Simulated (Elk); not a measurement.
```
CELL_PARAMETERS angstrom
      0.00000     2.35705     2.35705
      2.35705     0.00000     2.35705
      2.35705     2.35705     0.00000
ATOMIC_POSITIONS crystal
  Zr 0.01061 0.01061 0.98939
  C  0.50000 0.50000 0.50000
```

Method of the run: PBE, all-electron FP-LAPW, Elk's shipped species files, default APW+lo basis in Elk.

The set-up and first iterations of an Elk log for ZrC (I4mm, 2 atoms in the cell):

```
│ Elk code version 10.2.4 │

All units are atomic (Hartree, Bohr, etc.)

│ Ground-state run starting from atomic densities │

Lattice vectors :
   0.000000000       4.454178962       4.454178962
   4.454178962       0.000000000       4.454178962
   4.454178962       4.454178962       0.000000000

Unit cell volume      :    176.7392398
Brillouin zone volume :    1.403481274

Muffin-tin inner radius fraction :   0.1000000000E-01

Nuclei treated as point charges

Species :    1 (Zr)
 parameters loaded from : Zr.in
 name : zirconium
 nuclear charge    :   -40.00000000
 electronic charge :    40.00000000
 atomic mass :    166291.1791
 muffin-tin radius :    2.418000000
 number of radial points in muffin-tin :    597
 atomic positions (lattice), magnetic fields (Cartesian) :
   1 :   0.00000000  0.00000000  0.00000000    0.00000000  0.00000000  0.00000000

Species :    2 (C)
 parameters loaded from : C.in
 name : carbon
   [... lines left out ...]
 using average radius
Maximum |G+k| for APW functions       :    5.298142717
Maximum (1/2)|G+k|²                   :    14.03515813
Maximum |G| for potential and density :    12.00000000
 potential will be trimmed for |G| > 2 gkmax
Constant for pseudocharge density :    7
Radial integration step length :    4

G-vector grid sizes :     25    25    25
Number of G-vectors :     5065

Maximum angular momentum used for
 APW functions                      :    8
 outer part of muffin-tin           :    6
 inner part of muffin-tin           :    1

Total nuclear charge    :   -46.00000000
Total core charge       :    30.00000000
Total valence charge    :    16.00000000
Total excess charge     :    0.000000000
Total electronic charge :    46.00000000

Effective Wigner radius, rₛ :   0.9716179150

Number of empty states         :    8
Total number of valence states :   16
Total number of core states    :   30

Total number of local-orbitals :   18

Exchange-correlation functional :     20     0     0
 Perdew-Burke-Ernzerhof, Phys. Rev. Lett. 77, 3865 (1996)
 gradient requirement :    1
 generalised gradient approximation (GGA)

Smearing type :    3
 Fermi-Dirac
Smearing width :   0.3674930000E-02
Effective electronic temperature (K) :    1160.451112

Mixing type :    3
 Broyden mixing, J. Phys. A: Math. Gen. 17, L317 (1984)

Kohn-Sham potential initialised from atomic data
│ Self-consistent loop started │
│ Loop number : 1 │
 total energy                :      3440035.07278
│ Loop number : 2 │
 total energy                :     -31315.9307854
RMS change in Kohn-Sham potential (target) :    413.2364369     (  0.1000000000E-05)
Absolute change in total energy (target)   :    3471351.004     (  0.1000000000E-03)
│ Loop number : 3 │
 total energy                :     -21282.1072221
RMS change in Kohn-Sham potential (target) :    269.8641558     (  0.1000000000E-05)
Absolute change in total energy (target)   :    857803.9273     (  0.1000000000E-03)
│ Loop number : 4 │
 total energy                :     -780.363673685
RMS change in Kohn-Sham potential (target) :    76.39316869     (  0.1000000000E-05)
Absolute change in total energy (target)   :    193949.2383     (  0.1000000000E-03)
│ Loop number : 5 │
 total energy                :     -36029.1320211
RMS change in Kohn-Sham potential (target) :    529.2235661     (  0.1000000000E-05)
Absolute change in total energy (target)   :    83736.07792     (  0.1000000000E-03)
│ Loop number : 6 │
 total energy                :     -979.632140139
RMS change in Kohn-Sham potential (target) :    76.40131044     (  0.1000000000E-05)
Absolute change in total energy (target)   :    14115.48040     (  0.1000000000E-03)
│ Loop number : 7 │
 total energy                :     -18681.5455469
RMS change in Kohn-Sham potential (target) :    229.1974912     (  0.1000000000E-05)
   [... lines left out ...]
```

### Question
Will this run converge, and how will it end?

### Answer
The run ended unconverged after 100 iterations. It gives no final result for the task that was set. The log goes on:

```
 total energy                :     -17398.7110746
RMS change in Kohn-Sham potential (target) :    204.6343418     (  0.1000000000E-05)
   [... lines left out ...]
RMS change in Kohn-Sham potential (target) :    227.1240435     (  0.1000000000E-05)
Absolute change in total energy (target)   :    5514.258806     (  0.1000000000E-03)
│ Loop number : 98 │
 total energy                :     -21558.0004879
RMS change in Kohn-Sham potential (target) :    291.4436090     (  0.1000000000E-05)
Absolute change in total energy (target)   :    4733.006330     (  0.1000000000E-03)
│ Loop number : 99 │
 total energy                :     -21045.1464828
RMS change in Kohn-Sham potential (target) :    271.6901083     (  0.1000000000E-05)
Absolute change in total energy (target)   :    670.3975774     (  0.1000000000E-03)
│ Loop number : 100 │
Reached self-consistent loops maximum

Energies :
 Fermi                       :      71.3013633705
 total energy                :     -30196.8169154

Density of states at Fermi energy :    8.503563333
 (states/Hartree/unit cell)

Estimated indirect band gap :   0.1229310052
 from k-point     13 to k-point     14
Estimated direct band gap   :    2.721845323
 at k-point     14

Charges :
 core                        :    30.00000000
 valence                     :    16.00000000
 interstitial                :    13.01508515
 muffin-tins (core leakage)
  species :    1 (Zr)
   atom    1                 :    30.02340372     (  0.1149156954E-05)
  species :    2 (C)
   atom    1                 :    2.961511133     (  0.7284247322E-05)
 total in muffin-tins        :    32.98491485
 total calculated charge     :    41.53540607
 total charge                :    46.00000000
 error                       :    4.464593931

│ Self-consistent loop stopped │
```

The starting cell has typed, rounded lattice constants, without a prior relaxation at this level. Its lattice was rescaled by up to half a per cent. One atom was moved a little off its site on purpose. Values depend on the basis (sphere radii, cutoffs, local orbitals), which need not be converged. The integrated charge misses the electron count noticeably, since the self-consistent loop diverged: its total energy still jumps by thousands of hartree. At an rgkmax as high as 10.84, a nearly linearly dependent basis is the likely cause.

The run was DFT, PBE, all-electron FP-LAPW, Elk's shipped species files, default APW+lo basis. Main settings of its input:

* **xctype**: 20
* **rgkmax**: 10.84
* **swidth**: 0.00367493 Ha
* **ngridk**: 4 4 4
* **rmtscf**: 0.93
* **maxscl**: 100

These are the values that this program gave, and no reference: the run diverged, so its energies, gaps and charges have no physical meaning.
